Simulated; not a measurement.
This concerns the energy of the reaction as written. Reaction: 54 InP (zinc blende) → cell A. A negative value means that the right-hand side lies lower.

Cell A: InP in the wurtzite stacking (P6₃mc), without defects, 108 atoms with composition In54P54, on lattice vectors held at those of the relaxed zinc blende crystal; spin state with PBE: run without spin, k-point mesh 2×2×1.
```xyz
108
Lattice="12.6433 0.0000 0.0000 -6.3216 10.9494 0.0000 0.0000 0.0000 20.6464" Properties=species:S:1:pos:R:3 pbc="T T T"
P      0.0000     0.0000     0.0000
In     0.0000     2.4332     0.8603
P     -2.1072     3.6498     0.0000
In    -2.1072     6.0830     0.8603
P     -4.2144     7.2996     0.0000
In    -4.2144     9.7328     0.8603
P      4.2144     0.0000     0.0000
In     4.2144     2.4332     0.8603
P      2.1072     3.6498     0.0000
In     2.1072     6.0830     0.8603
P      0.0000     7.2996     0.0000
In     0.0000     9.7328     0.8603
P      8.4289     0.0000     0.0000
In     8.4289     2.4332     0.8603
P      6.3216     3.6498     0.0000
In     6.3216     6.0830     0.8603
P      4.2144     7.2996     0.0000
In     4.2144     9.7328     0.8603
P      0.0000     2.4332     3.4411
In     0.0000     0.0000     4.3013
P     -2.1072     6.0830     3.4411
In    -2.1072     3.6498     4.3013
P     -4.2144     9.7328     3.4411
In    -4.2144     7.2996     4.3013
P      4.2144     2.4332     3.4411
In     4.2144     0.0000     4.3013
P      2.1072     6.0830     3.4411
In     2.1072     3.6498     4.3013
P      0.0000     9.7328     3.4411
In     0.0000     7.2996     4.3013
P      8.4289     2.4332     3.4411
In     8.4289     0.0000     4.3013
P      6.3216     6.0830     3.4411
In     6.3216     3.6498     4.3013
P      4.2144     9.7328     3.4411
In     4.2144     7.2996     4.3013
P      0.0000     0.0000     6.8821
In     0.0000     2.4332     7.7424
P     -2.1072     3.6498     6.8821
In    -2.1072     6.0830     7.7424
P     -4.2144     7.2996     6.8821
In    -4.2144     9.7328     7.7424
P      4.2144     0.0000     6.8821
In     4.2144     2.4332     7.7424
P      2.1072     3.6498     6.8821
In     2.1072     6.0830     7.7424
P      0.0000     7.2996     6.8821
In     0.0000     9.7328     7.7424
P      8.4289     0.0000     6.8821
In     8.4289     2.4332     7.7424
P      6.3216     3.6498     6.8821
In     6.3216     6.0830     7.7424
P      4.2144     7.2996     6.8821
In     4.2144     9.7328     7.7424
P      0.0000     2.4332    10.3232
In     0.0000     0.0000    11.1835
P     -2.1072     6.0830    10.3232
In    -2.1072     3.6498    11.1835
P     -4.2144     9.7328    10.3232
In    -4.2144     7.2996    11.1835
P      4.2144     2.4332    10.3232
In     4.2144     0.0000    11.1835
P      2.1072     6.0830    10.3232
In     2.1072     3.6498    11.1835
P      0.0000     9.7328    10.3232
In     0.0000     7.2996    11.1835
P      8.4289     2.4332    10.3232
In     8.4289     0.0000    11.1835
P      6.3216     6.0830    10.3232
In     6.3216     3.6498    11.1835
P      4.2144     9.7328    10.3232
In     4.2144     7.2996    11.1835
P      0.0000     0.0000    13.7643
In     0.0000     2.4332    14.6245
P     -2.1072     3.6498    13.7643
In    -2.1072     6.0830    14.6245
P     -4.2144     7.2996    13.7643
In    -4.2144     9.7328    14.6245
P      4.2144     0.0000    13.7643
In     4.2144     2.4332    14.6245
P      2.1072     3.6498    13.7643
In     2.1072     6.0830    14.6245
P      0.0000     7.2996    13.7643
In     0.0000     9.7328    14.6245
P      8.4289     0.0000    13.7643
In     8.4289     2.4332    14.6245
P      6.3216     3.6498    13.7643
In     6.3216     6.0830    14.6245
P      4.2144     7.2996    13.7643
In     4.2144     9.7328    14.6245
P      0.0000     2.4332    17.2053
In     0.0000     0.0000    18.0656
P     -2.1072     6.0830    17.2053
In    -2.1072     3.6498    18.0656
P     -4.2144     9.7328    17.2053
In    -4.2144     7.2996    18.0656
P      4.2144     2.4332    17.2053
In     4.2144     0.0000    18.0656
P      2.1072     6.0830    17.2053
In     2.1072     3.6498    18.0656
P      0.0000     9.7328    17.2053
In     0.0000     7.2996    18.0656
P      8.4289     2.4332    17.2053
In     8.4289     0.0000    18.0656
P      6.3216     6.0830    17.2053
In     6.3216     3.6498    18.0656
P      4.2144     9.7328    17.2053
In     4.2144     7.2996    18.0656
```

Reference: InP (zinc blende, F-43m), 108 atoms in the cell, the relaxed perfect crystal repeated, atoms not moved again, k-point mesh 2×2×1 on the run's own vectors.

Computed with an electronic-structure code (plane waves, PAW), its PAW set soft_1, cutoff 420 eV, 500 eV for r2SCAN. The structures are at rest with PBE, within the held lattices; other levels are single points on them. Neutral cells; Fermi-Dirac smearing of at most 0.05 eV in the solids, energies taken to zero width. The lattices are those relaxed with PBE, so at other levels the solids can be strained, which adds to the spread. Larger cells are relaxed from a start prepared with the learned potential CHGNet till forces fall under 0.03 eV/Å, which some starts already meet. A dispersion term (D3(BJ), or D4 for r2SCAN) was computed beside these levels and is taken off wherever the name lacks it. Space groups of crystals are read within 0.01 Å. Static lattices, no vibrational contributions. Cells are local rest points, mostly with their start's symmetry. The runs are scalar-relativistic, without spin-orbit coupling. Values are for these cell sizes. Cell A has symmetry P6₃mc within 0.02 Å and got no random move, so less symmetric positions, which may lie lower, weren't tried.

What is the computed value (r2SCAN)?

0.63 eV, for 54 InP (zinc blende) → cell A.

List the value at the remaining levels and say how far they part.


```csv
Method,value (eV),less r2SCAN
PBE,0.70,0.07
HSE06,0.54,-0.09
```

The levels shown span 0.16 eV, from HSE06 (0.54) to PBE (0.70).

The program is a quantum-chemistry and plane-wave code.
